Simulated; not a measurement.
# Defect calculation: Fe interstitial in silicon

Method: PBE, PAW (plane waves to 420 eV). The supercell holds 64 host sites (2×2×2 repeats of the unit cell), with a 2×2×2 shifted k-point sampling for the final energies. Site at the start: void with 4Si nearest. Charged cells carry a point-charge image correction with potential alignment at far atoms. Dielectric constants: PBE linear response of the host. Host gap at this level: 0.61 eV. A cell of this size leaves errors of a few tenths of an eV. The semilocal functional narrows the gap, so deep levels can fall outside it. Spin–orbit coupling is left out, and no Hubbard U is applied to the open shells. Each state is the lowest found from its start.

Formation energies E_f are given with the Fermi level at the valence-band maximum. Chemical conditions: impurity bounded by its compound with the host (Δμ(Fe) = -1.33 eV, bounded by FeSi2 (Cmce); only phases computed here count, gases as isolated molecules at 0 K). Reference phases: Fe: bcc Fe, ferromagnetic.

The name describes the start; the neighbours show where the added atom ended.

```
charge         moment (μB)  largest move off a lattice site (Å)  neighbours of the added atom at the end (Å)  image correction with alignment (eV)  E_f, impurity bounded by its compound with the host (eV)  above the lowest spin state (eV)
------  ------------------  -----------------------------------  -------------------------------------------  ------------------------------------  --------------------------------------------------------  --------------------------------
+2†                    4.0                                 0.06           Si 2.42, Si 2.42, Si 2.42, Si 2.42                                  0.80                                                         –                              0.00
+2†     not spin-polarised                                 0.05           Si 2.42, Si 2.42, Si 2.42, Si 2.42                                  0.79                                                         –                              0.56
+1†                    3.0                                 0.09           Si 2.41, Si 2.41, Si 2.41, Si 2.43                                  0.30                                                         –                              0.00
+1†                    3.0                                 0.09           Si 2.41, Si 2.41, Si 2.41, Si 2.43                                  0.30                                                         –                              0.00
0†                     2.0                                 0.04           Si 2.41, Si 2.41, Si 2.41, Si 2.41                                  0.00                                                      2.67                              0.00
0†      not spin-polarised                                 0.04           Si 2.41, Si 2.41, Si 2.41, Si 2.41                                  0.00                                                      3.37                              0.71
−1†                    2.9                                 0.04           Si 2.40, Si 2.40, Si 2.40, Si 2.40                                 -0.08                                                         –                              0.00
```

† Not settled in this cell, so no level is given: charge +2: a level filled in part, carriers not clearly localised, level within 0.1 eV of a band edge or past it; charge +1: level within 0.1 eV of a band edge or past it; charge 0: carriers not clearly localised; charge −1: carriers not clearly localised, level within 0.1 eV of a band edge or past it.

Starting moments that weren't kept: charge +1 began with 1 μB and ended with 3.0; charge −1 began with 1 μB and ended with 2.9.

No other site or start that was run ended lower by more than 0.1 eV.
